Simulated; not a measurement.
## How the smallest direct gap on the k points sampled of SiS2 (Ibam, No. 72) moves with the method

No measured value is used here.

```tsv
level (code)	value (eV)
PBE	3.08
PBEsol	3.01
r²SCAN	3.49
HSE06	(withheld)
PBE0	(withheld)
r²SCAN0	5.21
```

Complete the blanks.


- HSE06, value (eV): 4.24
- PBE0, value (eV): 4.98

Computed values are for a static lattice.  Values are at the measured cell. Cutoffs and k meshes differ between the levels. The program's density-functional and Hartree–Fock values are scalar-relativistic unless marked +SOC, with PAW data made under PBE.
